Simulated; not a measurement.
Electronic density of states of amorphous carbon (C₁₀₀), density 2.22 g/cm³, on a 2×2×2 Γ-centred mesh with a Gaussian width of 0.1 eV; energies count from the Fermi level. Cell and mesh are small, so fine structure isn't converged. These are PBE-D3(BJ), scalar-relativistic without spin-orbit coupling (plane waves to 420 eV, PAW) values and carry that method's errors. Sampling: a 2×2×2 Γ-centred mesh; Fermi-Dirac width 0.05 eV; no spin polarisation. The levels at the Fermi energy are partly filled. A closed spacing in one fast-quenched cell at PBE doesn't show the material to be a metal.

Preparation: random packing, a CHGNet melt and quench, and a DFT relaxation. The hot cell started wider than the set density and was brought back towards it in steps. It is the lowest in DFT energy of 2 quenches. It is a model cell: composition and starting density were chosen by hand, and all elements were melted together. The geometry includes D3(BJ) dispersion. Its density started from a set value of 2.77 and ended at 2.22 g/cm³. The quench (nominally 820 K/ps over its main leg) was far faster than any real one, so the model tends to hold more defects than a real film. One small periodic cell is one sample of the glass; other quenches scatter about these values. The volume was free in the relaxation, at fixed shape. Stress components on the final sampling reach 3.0 GPa. On a 2×2×2 Γ-centred mesh force components of up to 0.29 eV/Å stay, since the relaxation ran on one k-point at (1/4, 1/4, 1/4).

(E - EF (eV), states/(eV atom)): (-12.00, 0.20); (-11.90, 0.18); (-11.80, 0.15); (-11.70, 0.14); (-11.60, 0.17); (-11.50, 0.17); (-11.40, 0.15); (-11.30, 0.18); (-11.20, 0.20); (-11.10, 0.15); (-11.00, 0.13); (-10.90, 0.16); (-10.80, 0.20); (-10.70, 0.18); (-10.60, 0.17); (-10.50, 0.19); (-10.40, 0.20); (-10.30, 0.18); (-10.20, 0.18); (-10.10, 0.21); (-10.00, 0.20); (-9.90, 0.16); (-9.80, 0.17); (-9.70, 0.19); (-9.60, 0.20); (-9.50, 0.21); (-9.40, 0.23); (-9.30, 0.24); (-9.20, 0.23); (-9.10, 0.22); (-9.00, 0.24); (-8.90, 0.25); (-8.80, 0.23); (-8.70, 0.23); (-8.60, 0.24); (-8.50, 0.23); (-8.40, 0.26); (-8.30, 0.31); (-8.20, 0.28); (-8.10, 0.25); (-8.00, 0.28); (-7.90, 0.31); (-7.80, 0.29); (-7.70, 0.29); (-7.60, 0.33); (-7.50, 0.33); (-7.40, 0.30); (-7.30, 0.31); (-7.20, 0.34); (-7.10, 0.35); (-7.00, 0.35); (-6.90, 0.35); (-6.80, 0.32); (-6.70, 0.31); (-6.60, 0.33); (-6.50, 0.35); (-6.40, 0.36); (-6.30, 0.35); (-6.20, 0.35); (-6.10, 0.35); (-6.00, 0.35); (-5.90, 0.36); (-5.80, 0.32); (-5.70, 0.29); (-5.60, 0.30); (-5.50, 0.31); (-5.40, 0.28); (-5.30, 0.32); (-5.20, 0.35); (-5.10, 0.30); (-5.00, 0.26); (-4.90, 0.26); (-4.80, 0.27); (-4.70, 0.27); (-4.60, 0.29); (-4.50, 0.29); (-4.40, 0.28); (-4.30, 0.27); (-4.20, 0.26); (-4.10, 0.25); (-4.00, 0.24); (-3.90, 0.24); (-3.80, 0.24); (-3.70, 0.23); (-3.60, 0.22); (-3.50, 0.23); (-3.40, 0.24); (-3.30, 0.20); (-3.20, 0.15); (-3.10, 0.20); (-3.00, 0.20); (-2.90, 0.21); (-2.80, 0.23); (-2.70, 0.22); (-2.60, 0.23); (-2.50, 0.24); (-2.40, 0.21); (-2.30, 0.20); (-2.20, 0.22); (-2.10, 0.22); (-2.00, 0.23); (-1.90, 0.21); (-1.80, 0.18); (-1.70, 0.19); (-1.60, 0.23); (-1.50, 0.23); (-1.40, 0.19); (-1.30, 0.17); (-1.20, 0.16); (-1.10, 0.19); (-1.00, 0.20); (-0.90, 0.16); (-0.80, 0.14); (-0.70, 0.16); (-0.60, 0.15); (-0.50, 0.13); (-0.40, 0.15); (-0.30, 0.13); (-0.20, 0.12); (-0.10, 0.14); (0.00, 0.14); (0.10, 0.15); (0.20, 0.15); (0.30, 0.12); (0.40, 0.12); (0.50, 0.16); (0.60, 0.19); (0.70, 0.18); (0.80, 0.14); (0.90, 0.13); (1.00, 0.15); (1.10, 0.17); (1.20, 0.16); (1.30, 0.16); (1.40, 0.16); (1.50, 0.16); (1.60, 0.16); (1.70, 0.15); (1.80, 0.16); (1.90, 0.18); (2.00, 0.14); (2.10, 0.13); (2.20, 0.19); (2.30, 0.16); (2.40, 0.15); (2.50, 0.18); (2.60, 0.20); (2.70, 0.22); (2.80, 0.19); (2.90, 0.18); (3.00, 0.18); (3.10, 0.18); (3.20, 0.18); (3.30, 0.18); (3.40, 0.16); (3.50, 0.17); (3.60, 0.15); (3.70, 0.15); (3.80, 0.15); (3.90, 0.16)
